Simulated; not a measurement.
## Effect of uniaxial strain ε_xx = +3.00 % on WC

Consider WC (space group P-6m2, No. 187; a = 2.9225 Å, c = 2.8462 Å; relaxed with 0.1 eV smearing). Axes: x lies along a and z along c of the hexagonal cell.

Now apply this change: uniaxial strain ε_xx = +3.00 %, all other strain components held at zero; the atoms relax in the strained cell.

Calculations: PBE, without spin-orbit coupling. k-mesh 23×23×20 (Γ-centred); smearing 0.1 eV (Fermi–Dirac).

- Volume per atom: 10.84 Å³ (base 10.53 Å³)
- Space group: Amm2 (No. 38) (base P-6m2 (No. 187))
- Energy relative to the base (free energy F): +19 meV/atom
- Pressure (mean of the normal stresses, compression positive): -10.0 GPa (base 0.0 GPa)
- Band gap: zero (base zero)
- Stress (xx, yy, zz, yz, xz, xy; compression positive): (-18.8, -6.4, -4.7, 0.0, 0.0, 0.0) GPa

Stability against distortions was not tested. The final runs are not spin-polarised.
